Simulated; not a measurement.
**AlP: response to strain**

Start from AlP in the zinc blende structure (space group F-43m, No. 216; a = 5.479 Å). Axes: x, y, z lie along the cube axes.

Strains are applied to the cell and any free atomic positions relax; under biaxial strain the out-of-plane vector relaxes too.

Levels (PAW): r2SCAN (500 eV, no SOC); HSE06 (420 eV, scalar-relativistic without spin-orbit coupling).

Band gaps by level, all at the geometries relaxed with r2SCAN:

```json
[
 {"case": "base", "r2SCAN": "1.93 eV", "HSE06": "2.28 eV"},
 {"case": "biaxial strain +1.86 %, plane normal [001], relaxed out of plane", "r2SCAN": "1.72 eV", "HSE06": "2.08 eV"},
 {"case": "biaxial strain +0.78 %, plane normal [111], relaxed out of plane", "r2SCAN": "1.88 eV", "HSE06": "2.24 eV"},
 {"case": "uniaxial strain ε_yy = +2.12 %", "r2SCAN": "1.89 eV", "HSE06": "[?]"},
 {"case": "uniaxial strain ε_zz = +0.81 %", "r2SCAN": "1.91 eV", "HSE06": "[?]"},
 {"case": "tensor shear ε_xz = −1.01 %", "r2SCAN": "1.81 eV", "HSE06": "2.17 eV"}
]
```

Question: What belongs in the blanks?

Answer: 
- uniaxial strain ε_yy = +2.12 %, HSE06: 2.25 eV
- uniaxial strain ε_zz = +0.81 %, HSE06: 2.27 eV

Single points use the geometry relaxed with r2SCAN. The hybrid gap comes from the SCF mesh plus the semilocal run's edge points and a few special points and is an upper bound. No phonon test of stability was made.
